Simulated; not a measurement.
H interstitial in diamond (start: void with 4C nearest; 64-site cell, 2×2×2 shifted sampling). The numbers are results of PBE, PAW (plane waves to 420 eV), not measurements. Total energies of the localised charge states, counted from that of charge +1, and their image corrections (point charge with alignment); the host's valence-band maximum lies at 13.244 eV on the cells' energy zero and its gap is 4.13 eV.

```csv
charge,moment (μB),E − E(first) (eV),correction (eV)
+1,not spin-polarised,0.000,0.459
0,1.0,14.797,0.000
−1,not spin-polarised,30.857,0.351
```

Q: Derive the transition levels above the valence-band maximum and say which of them are thermodynamic.

A: A level is the Fermi energy at which two charges have equal formation energy: ε(q/q′) = [E(q′) + corr(q′) − E(q) − corr(q)] / (q − q′) − E_VBM.
ε(+1/0) = [(14.797 + 0.000) − (0.000 + 0.459)] / 1 − 13.244 = 1.09 eV
ε(0/−1) = [(30.857 + 0.351) − (14.797 + 0.000)] / 1 − 13.244 = 3.17 eV
Thermodynamic levels at least 0.1 eV inside the gap: (+1/0) at 1.09 eV; (0/−1) at 3.17 eV. They hold to tenths of an eV in this cell. Only the charges listed were compared. The geometries come from one start; in all three charge states H left the void and ended between two C atoms, 1.13 to 1.16 Å from each, so the levels belong to that bridging site. Flagged in the runs: a strain field that reaches the edge of the cell.
